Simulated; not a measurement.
**BiFeO3: ↑↓ start, q = (0, 1/2, 1/2), 10 atoms**

Consider BiFeO$_{3}$ (space group R3m, No. 160; a = 5.6331 Å, c = 7.1743 Å (hexagonal axes); ferromagnetic; a cell from a computed database, not the R3c phase that BiFeO$_{3}$ takes at room temperature).

Perturbation: the moments start antiparallel in the pattern ↑↓ in a 10-atom cell (cell doubled with q = (0, 1/2, 1/2) in the reciprocal basis of the base), and the cell is relaxed again.

All numbers come from PBEsol+U (U_eff on d states: Fe 5.30 eV), without spin-orbit coupling. k-mesh 7×6×6 (Γ-centred); smearing 0.05 eV (Fermi–Dirac), for the changed cell.

```csv
quantity,base,changed,shift
volume per atom,13.14 Å³,13.49 Å³,+0.343 Å³
"space group (of the atoms, moments ignored)",R3m (No. 160),Cm (No. 8),–
shortest interatomic distance,1.940 Å,1.859 Å,-0.081 Å
energy relative to the base (σ→0),0 meV/atom,-66 meV/atom,-66 meV/atom
band gap (an upper bound: an edge found on the path is not a true extremum; the base alone),1.32 eV,1.99 eV,+0.67 eV
magnetic state,ferromagnetic,antiferromagnetic (moments cancel),–
largest site moment,3.92 μB,3.70 μB,-0.215 μB
```

The shifts are not those of magnetic order alone: on relaxing, the changed cell also went over to a strongly elongated, supertetragonal-like structure, in which Fe has five close O neighbours instead of six. Other magnetic orders, which the real material may have, were not ruled out. Spin-orbit coupling, missing from the scalar runs, can matter with Bi. Stability against distortions was not tested. Where the two band edges lie in opposite spin channels, the gap is a spin-flip gap. The U values are a database's picks, fitted on other projectors than the ortho-atomic ones used here.
